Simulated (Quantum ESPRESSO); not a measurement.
```
CELL_PARAMETERS angstrom
      3.26900     0.00000     0.00000
     -1.63450     2.83104     0.00000
      0.00000     0.00000    21.76890
ATOMIC_POSITIONS crystal
  Zr 0.00000 0.00000 0.67844
  Zr 0.00000 0.00000 0.44052
  Zr 0.33333 0.66667 0.32156
  Zr 0.66667 0.33333 0.55948
```

Level of theory: PBE, SSSP 1.1.2 efficiency (PBE) pseudopotentials (plane waves; Quantum ESPRESSO).

The set-up and first iterations of a Quantum ESPRESSO log for a (001) slab of Zr (cut from a parent of space group no. 194; 4 atoms in the cell):

```
     G-vector sticks info
     --------------------
     sticks:   dense  smooth     PW     G-vecs:    dense   smooth      PW
     Sum         847     421    121               131785    46533    7819

     bravais-lattice index     =            4
     lattice parameter (alat)  =       6.1775  a.u.
     unit-cell volume          =    1359.5463 (a.u.)^3
     number of atoms/cell      =            4
     number of atomic types    =            1
     number of electrons       =        48.00
     number of Kohn-Sham states=           29
     kinetic-energy cutoff     =      40.0000  Ry
     charge density cutoff     =     320.0000  Ry
     scf convergence threshold =      1.0E-11
     mixing beta               =       0.5000
     number of iterations used =            8  plain     mixing
     Exchange-correlation= SLA  PW   PBE  PBE
                           (   1   4   3   4   0   0   0)

     crystal axes: (cart. coord. in units of alat)
   [... lines left out ...]
     Q(r) pseudized with  6 coefficients,  rinner =    1.200   1.200   1.200
                                                       1.200   1.200

     atomic species   valence    mass     pseudopotential
     Zr               12.00    91.22400     Zr( 1.00)

      6 Sym. Ops. (no inversion) found

   Cartesian axes

     site n.     atom                  positions (alat units)
         1        Zr     tau(   1) = (   0.0000000   0.0000000   4.5178603  )
         2        Zr     tau(   2) = (   0.0000000   0.0000000   2.9335260  )
         3        Zr     tau(   3) = (  -0.0000000   0.5773503   2.1413288  )
         4        Zr     tau(   4) = (   0.5000000   0.2886751   3.7256964  )

     number of k points=    12  Marzari-Vanderbilt smearing, width (Ry)=  0.0073
                       cart. coord. in units 2pi/alat
        k(    1) = (   0.0000000   0.0000000   0.0000000), wk =   0.0246914
        k(    2) = (   0.0000000   0.1283001   0.0000000), wk =   0.1481481
        k(    3) = (   0.0000000   0.2566001   0.0000000), wk =   0.1481481
   [... 9 lines left out ...]

     Dense  grid:   131785 G-vectors     FFT dimensions: (  36,  36, 240)

     Smooth grid:    46533 G-vectors     FFT dimensions: (  25,  25, 180)

     Initial potential from superposition of free atoms

     starting charge      47.9914, renormalised to      48.0000

     negative rho (up, down):  2.467E-01 0.000E+00
     Self-consistent Calculation

     iteration #  1     ecut=    40.00 Ry     beta= 0.50

     negative rho (up, down):  2.476E-01 0.000E+00

     total energy              =    -393.70931533 Ry
     estimated scf accuracy    <       4.09007421 Ry

     iteration #  2     ecut=    40.00 Ry     beta= 0.50

     negative rho (up, down):  2.474E-01 0.000E+00

     total energy              =    -392.37208227 Ry
     estimated scf accuracy    <     139.76775441 Ry

     iteration #  3     ecut=    40.00 Ry     beta= 0.50

     negative rho (up, down):  2.472E-01 0.000E+00

     total energy              =    -395.79846999 Ry
     estimated scf accuracy    <      45.51907159 Ry
```

Problem. How does the run end?

Solution. The run converged in 25 iterations. Convergence of the loop says nothing yet on basis, mesh or lower states. It ends on: free energy E − TS -5394.1166 eV; Fermi level (on the code's own zero) 4.47 eV; pressure averaged over the cell with its vacuum -2.73 GPa; largest force (vector length) 0.623 eV/Å. The log goes on:

```
   [... 20 blocks of this kind left out ...]

     iteration # 24     ecut=    40.00 Ry     beta= 0.50

     negative rho (up, down):  2.504E-01 0.000E+00

     total energy              =    -396.46026122 Ry
     estimated scf accuracy    <          1.9E-10 Ry

     iteration # 25     ecut=    40.00 Ry     beta= 0.50

     negative rho (up, down):  2.504E-01 0.000E+00
     End of self-consistent calculation

     the Fermi energy is     4.4700 ev

!    total energy              =    -396.46026122 Ry
     estimated scf accuracy    <          7.5E-12 Ry
     smearing contrib. (-TS)   =      -0.00161790 Ry
     internal energy E=F+TS    =    -396.45864332 Ry

     convergence has been achieved in  25 iterations

     negative rho (up, down):  2.504E-01 0.000E+00

     Forces acting on atoms (cartesian axes, Ry/au):

     atom    1 type  1   force =     0.00000000    0.00000000   -0.02127186
     atom    2 type  1   force =     0.00000000    0.00000000   -0.02389966
     atom    3 type  1   force =     0.00000000    0.00000000    0.02094771
     atom    4 type  1   force =     0.00000000    0.00000000    0.02422381

     Total force =     0.045269     Total SCF correction =     0.000011

     negative rho (up, down):  2.504E-01 0.000E+00
          total   stress  (Ry/bohr**3)                   (kbar)     P=      -27.32
  -0.00020763   0.00000000   0.00000000          -30.54        0.00        0.00
   0.00000000  -0.00020763   0.00000000            0.00      -30.54        0.00
   0.00000000  -0.00000000  -0.00014181            0.00       -0.00      -20.86

   JOB DONE.
```

For comparison: a first run was changed to give this one (degauss: 0.019992 Ry → 0.0073499 Ry), and from it to this one the free energy goes up by 9.8 meV/atom and the largest force goes from 0.599 to 0.623 eV/Å.

The starting cell was generated: these elements placed on a structure prototype, without a prior relaxation; it need not be a known phase or ordering of this composition. The slab is cut from that crystal, and its faces are unrelaxed. Its lattice was rescaled in the plane by a random factor within 2.5 % of one. The two faces of this cut differ, and no dipole correction was used.

The run was DFT, PBE, plane waves, SSSP 1.1.2 efficiency (PBE) pseudopotentials. Main settings of its input:

| setting | value |
|---|---|
| ecutwfc | 40 Ry |
| ecutrho | 320 Ry |
| occupations | smearing |
| smearing | cold |
| degauss | 0.0073499 Ry |
| potentials | {Zr: Zr_pbe_v1.uspp.F.UPF} |
| K_POINTS | automatic 9 9 1 0 0 0 |
| conv_thr | 1e-11 Ry |
| mixing_beta | 0.5 |
